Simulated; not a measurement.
System: interstitial H in orthorhombic CsSnBr3 (charge state +1). Method: PBE, PAW (plane waves to 420 eV).

80-site cell at the relaxed PBE lattice, one k-point at (0.250, 0.250, 0.250), smearing 0.01 eV, spin-restricted, no finite-size correction. Static, classical nuclei. Spin-orbit coupling is left out. The charge state is imposed; whether it is stable for some Fermi level was not computed. Sites that were not tried may lie lower. The start lies 0.11 eV above the lowest site run (PBE).

Barriers: single points on a 2×2×2 k-point mesh shifted by half a step at the bands' geometries.

The step: several atoms move together, H the farthest; the atom moves 3.41 Å along (-0.12, 0.18, 0.31) of the unit cell; the moving atom starts with neighbours Br at 1.47 Å and ends with Br at 1.48 Å.

**Question.** Predict the migration barrier of this step from PBE, PAW.

**Answer.** 0.36 eV forward and 0.47 eV backward. At the saddle the moving atom has neighbours Sn at 1.71 Å. The saddle point's order was not checked.
